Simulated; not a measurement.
## V₂O₃ in the corundum structure (space group R-3c, No. 167; ferromagnetic)

V$_{2}$O$_{3}$ is modelled in the trigonal space group R-3c, hexagonal axes (No. 167), the corundum structure, Pearson symbol hR10. Cell: a = 4.973 Å, b = 4.973 Å, c = 14.009 Å, α = 90.00°, β = 90.00°, γ = 120.00°. V on 12c is coordinated by 6 O at 1.969–2.065 Å (octahedral). O on 18e sees 4 V at 1.969–2.065 Å. (Neighbours: up to the widest gap in distance over summed covalent radii, below 1.35, at either atom; cation-cation and far metal-metal contacts left out.)
(The calculation used a cell of 10 atoms; values per cell refer to that cell.)

Level of theory: r2SCAN (PAW, scalar-relativistic without spin-orbit coupling). Γ-centred 11×11×11 mesh, Fermi–Dirac width 0.05 eV.

| Quantity | Value |
|---|---|
| Volume per atom | 10.00 Å³ |
| Density | 4.98 g/cm³ |
| Band gap | zero |
| Magnetic state | ferromagnetic |
| Total energy | -1509.060 eV/atom (σ→0; compares only within this code and set-up) |

Other magnetic orders, which the real material may have, were not ruled out. Stability against distortions was not tested. No Hubbard U is applied, and correlation can decide whether such a compound is a metal.
